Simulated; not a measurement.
Consider a 16-atom cell of (V,W)N started in the rock salt structure, site fractions V 0.125, W 0.875, short-range order -0.14 in the first shell of the mixed sites (0 is random, a negative value favours unlike neighbours), space group Fm-3m at the end, an ordered arrangement that its symmetry holds. Its start:

```xyz
16
Lattice="0.0000 4.3306 4.3306 4.3306 0.0000 4.3306 4.3306 4.3306 0.0000" Properties=species:S:1:pos:R:3 pbc="T T T"
W      0.0000     0.0000     0.0000
W      2.1653     2.1653     0.0000
W      2.1653     0.0000     2.1653
W      4.3306     2.1653     2.1653
W      0.0000     2.1653     2.1653
W      2.1653     4.3306     2.1653
W      2.1653     2.1653     4.3306
V      4.3306     4.3306     4.3306
N      2.1653     2.1653     2.1653
N      4.3306     4.3306     2.2614
N      4.3306     2.2614     4.3306
N      6.3997     4.3306     4.3306
N      2.2614     4.3306     4.3306
N      4.3306     6.3997     4.3306
N      4.3306     4.3306     6.3997
N      6.4959     6.4959     6.4959
```

The mixing enthalpy is taken against the end members in the rock salt type (which need not be the stable form of WN), relaxed in the same cell and mesh, with VN and WN held in the symmetric form, which may not be a minimum.

Calculation: PBE (plane waves to 420 eV, PAW). Scalar-relativistic, without spin–orbit coupling; the runs are not spin-polarised; with elements this heavy it can move edges by tenths of an eV. Its k-point mesh 5×5×5, Fermi–Dirac width 0.05 eV.

```tsv
end member	weight	volume per atom (Å³)
VN	0.125	8.72
WN	0.875	10.31
```

### Question
Predict the alloy's volume, bond lengths and mixing enthalpy.

### Answer
```
Property                                                                                                Value
----------------------------------------------------------  -------------------------------------------------
volume per atom                                                                                      10.12 Å³
N–W bonds                                                        2.171 Å on average, from 2.163 to 2.218 (42)
N–V bonds                                                         2.109 Å on average, from 2.109 to 2.109 (6)
mixing enthalpy per site of the mixed sublattice                                                      -44 meV
departure of the mean lattice parameter from Vegard's line  under 0.15 %, inside the noise of the relaxations
```
